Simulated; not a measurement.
## By hand: formation energy of BAs (zinc blende, F-43m) from the elements

Consider the formation energy of BAs (zinc blende, F-43m) from the elements. Reaction: B (R-3m) + As (R-3m) → BAs (zinc blende). A negative value means that the right-hand side lies lower. The value is per atom of the solid.

BAs (zinc blende, F-43m), 2 atoms in the cell. Conventional cell: a = b = c = 4.764 Å, α = β = γ = 90.00°.

Setting: static, neutral cells (PAW) whose structures rest at the PBE+D3(BJ) level. The program runs with its PAW set soft_1. Other levels take these structures. The lattices are those relaxed with PBE+D3(BJ), so at other levels the solids can be strained, which adds to the spread.

Total energies of the cells in eV, at zero smearing width. They compare only within one column; the weights balance every element.

| cell | atoms | weight | r2SCAN+D4 | LDA |
|---|---|---|---|---|
| BAs (zinc blende) | 2 | +12 | -5021.63100 | -4923.53018 |
| B (R-3m) | 12 | −1 | -1879.72327 | -1797.28212 |
| As (R-3m) | 2 | −6 | -9729.44313 | -9547.34846 |

r2SCAN+D4: 12 × (-5021.63100) − (-1879.72327) − 6 × (-9729.44313) = -3.190 eV; dividing by 24 atoms gives -0.13 eV/atom.

LDA: 12 × (-4923.53018) − (-1797.28212) − 6 × (-9547.34846) = -0.989 eV; dividing by 24 atoms gives -0.04 eV/atom.

What follows from the r2SCAN+D4 value: A formula unit of BAs has 2 atoms, so it forms with -0.1329 × 2 = -0.266 eV, or -25.7 kJ/mol at 96.485 kJ/mol per eV.
